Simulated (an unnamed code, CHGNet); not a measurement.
**Enthalpy of formation of CsCl-type CoGa at several levels of theory**

No measured value is used here.

```
level (code)           value (eV/atom)
---------------------  ---------------
CHGNet 0.3.0                    -0.313
LDA (unnamed code)                    -0.376
BLYP (unnamed code)                   -0.079
PBE (unnamed code)                         ?
revPBE (unnamed code)                      ?
RPBE (unnamed code)                   -0.215
PBE-D4 (unnamed code)                      ?
rVV10 (unnamed code)                  -0.202
r²SCAN (unnamed code)                      ?
r²SCAN+rVV10 (unnamed code)           -0.199
PBE0 (unnamed code)                   -0.098
r²SCAN0 (unnamed code)                 0.098
```

Question: What belongs in the gaps?

Answer: 
- PBE (unnamed code), value (eV/atom): -0.255
- revPBE (unnamed code), value (eV/atom): -0.226
- PBE-D4 (unnamed code), value (eV/atom): -0.360
- r²SCAN (unnamed code), value (eV/atom): -0.175

BLYP: an element that serves as reference has a cell well above its measured volume. PBE0, r²SCAN0: the run has no spin polarisation, so it can have missed a magnetic state. Each level is taken at its own relaxed cell. Cutoffs and k meshes differ between the levels. The unnamed code's density-functional and Hartree–Fock values are scalar-relativistic unless marked +SOC, with PAW data made under PBE.

Machine-learned potentials (CHGNet 0.3.0) are trained on DFT data: a solid inside that data is no test of them.
